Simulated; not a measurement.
We look at the energy of configuration A over configuration B. The value is E(A) − E(B).

Cell A: a layer of C (graphite, P6₃/mmc), 33 atoms, hexagonal cell of 9.86 Å (84.2 Å²), symmetry P3m1 within 0.02 Å, 3.0 Å thick under 16 Å of vacuum, in-plane vectors held at the crystal's; planes from bottom to top: C32 | H; added, foreign or displaced atoms, above the top plane: H with no bond to the solid, its nearest contact H···C 3.03 Å; spin state with PBE: net moment 1.0 μB a cell, k-point mesh 3×3×1.
```
C32H
1.0
    9.85996     0.00000     0.00000
   -4.92998     8.53898     0.00000
    0.00000     0.00000    18.59975
C H
32 1
Cartesian
 -0.00001   1.42317   7.98844
  1.23250   0.71158   7.98871
 -1.23249   3.55791   7.98795
  0.00000   2.84633   7.98781
 -2.46499   5.69264   7.98844
 -1.23249   4.98107   7.98781
 -3.69749   7.82739   7.98870
 -2.46499   7.11581   7.98871
  2.46499   1.42317   7.98870
  3.69749   0.71158   7.98871
  1.23250   3.55794   7.98606
  2.46499   2.84638   7.98675
  0.00004   5.69264   7.98606
  1.23247   4.98105   7.98367
 -1.23249   7.82739   7.98870
  0.00004   7.11579   7.98675
  4.92999   1.42317   7.98844
  6.16248   0.71158   7.98781
  3.69748   3.55794   7.98606
  4.92998   2.84633   7.98781
  2.46499   5.69265   7.98166
  3.69751   4.98105   7.98367
  1.23252   7.82737   7.98606
  2.46499   7.11585   7.98367
  7.39497   1.42315   7.98795
  8.62746   0.71158   7.98781
  6.16247   3.55791   7.98795
  7.39497   2.84633   7.98857
  4.92994   5.69264   7.98606
  6.16247   4.98107   7.98781
  3.69746   7.82737   7.98606
  4.92994   7.11579   7.98675
  2.46499   5.69265  11.01371
```

Cell B: a layer of C (graphite, P6₃/mmc), 33 atoms, hexagonal cell of 9.86 Å (84.2 Å²), symmetry P3m1 within 0.02 Å, 5.2 Å thick under 16 Å of vacuum, in-plane vectors held at the crystal's; planes from bottom to top: C32 | H; added, foreign or displaced atoms, above the top plane: H with no bond to the solid, its nearest contact H···C 5.20 Å; spin state with PBE: net moment 1.0 μB a cell, k-point mesh 3×3×1.
```yaml
crystal:
  lattice:
    - [9.85996, 0.00000, 0.00000]
    - [-4.92998, 8.53898, 0.00000]
    - [0.00000, 0.00000, 21.19950]
  atoms:
    - { symbol: C, position: [0.08333, 0.16667, 0.37737] }
    - { symbol: C, position: [0.16667, 0.08333, 0.37737] }
    - { symbol: C, position: [0.08333, 0.41667, 0.37737] }
    - { symbol: C, position: [0.16667, 0.33333, 0.37737] }
    - { symbol: C, position: [0.08333, 0.66667, 0.37737] }
    - { symbol: C, position: [0.16667, 0.58333, 0.37737] }
    - { symbol: C, position: [0.08333, 0.91667, 0.37737] }
    - { symbol: C, position: [0.16667, 0.83333, 0.37737] }
    - { symbol: C, position: [0.33333, 0.16667, 0.37737] }
    - { symbol: C, position: [0.41667, 0.08333, 0.37737] }
    - { symbol: C, position: [0.33333, 0.41667, 0.37737] }
    - { symbol: C, position: [0.41667, 0.33333, 0.37737] }
    - { symbol: C, position: [0.33333, 0.66667, 0.37737] }
    - { symbol: C, position: [0.41667, 0.58333, 0.37737] }
    - { symbol: C, position: [0.33333, 0.91667, 0.37737] }
    - { symbol: C, position: [0.41667, 0.83333, 0.37737] }
    - { symbol: C, position: [0.58333, 0.16667, 0.37737] }
    - { symbol: C, position: [0.66667, 0.08333, 0.37737] }
    - { symbol: C, position: [0.58333, 0.41667, 0.37737] }
    - { symbol: C, position: [0.66667, 0.33333, 0.37737] }
    - { symbol: C, position: [0.58333, 0.66667, 0.37737] }
    - { symbol: C, position: [0.66667, 0.58333, 0.37737] }
    - { symbol: C, position: [0.58333, 0.91667, 0.37737] }
    - { symbol: C, position: [0.66667, 0.83333, 0.37737] }
    - { symbol: C, position: [0.83333, 0.16667, 0.37737] }
    - { symbol: C, position: [0.91667, 0.08333, 0.37737] }
    - { symbol: C, position: [0.83333, 0.41667, 0.37737] }
    - { symbol: C, position: [0.91667, 0.33333, 0.37737] }
    - { symbol: C, position: [0.83333, 0.66667, 0.37737] }
    - { symbol: C, position: [0.91667, 0.58333, 0.37737] }
    - { symbol: C, position: [0.83333, 0.91667, 0.37737] }
    - { symbol: C, position: [0.91667, 0.83333, 0.37737] }
    - { symbol: H, position: [0.58333, 0.66667, 0.62263] }
```

Plane-wave PAW calculations with the program, its default PAW set, cutoff 420 eV. The structures are at rest with PBE+D3(BJ), within the held lattices; other levels are single points on them. HSE06 runs on coarser k-point meshes, mended by the PBE difference between the two meshes. Neutral cells; Fermi-Dirac smearing of at most 0.05 eV in the solids, energies taken to zero width. The lattices are those relaxed with PBE+D3(BJ), so at other levels the solids can be strained, which adds to the spread. Larger cells are relaxed from a start prepared with the learned potential CHGNet, on a coarser mesh till forces fall under 0.03 eV/Å, which some starts already meet. A dispersion term (D3(BJ)) was computed beside these levels and is taken off wherever the name lacks it. Nuclei at rest; no vibrational terms. The structures are the rest points that the relaxations reached, not proven lowest. In B no atom moved from the start, as the forces on an H so far out are already small: it stands for a far-off atom, not for a bound minimum. No search over spin orders was made beyond those shown. No correction for cell size. Both cells are metallic or partly filled with PBE on the 3×3×1 mesh but free of partly filled levels with HSE06. That comes from the mesh, not the functional: HSE06 ran on 2×2×1, which misses the Dirac point of the graphene sheet. Cell A has symmetry P3m1 within 0.02 Å and got no random move, so less symmetric positions, which may lie lower, weren't tried. Cell B has symmetry P3m1 within 0.02 Å and got no random move, so less symmetric positions, which may lie lower, weren't tried.

Problem. Give the value at the level PBE.

Solution. 0.01 eV for A less B, too close to call.

Problem. What do the other levels give, and how wide is the spread?

Solution. 
| Functional | value (eV) | less PBE |
|---|---|---|
| PBE+D3(BJ) | -0.03 | -0.04 |
| HSE06 | 0.01 | 0.00 |

The levels shown span 0.04 eV, from PBE+D3(BJ) (-0.03) to PBE (0.01).
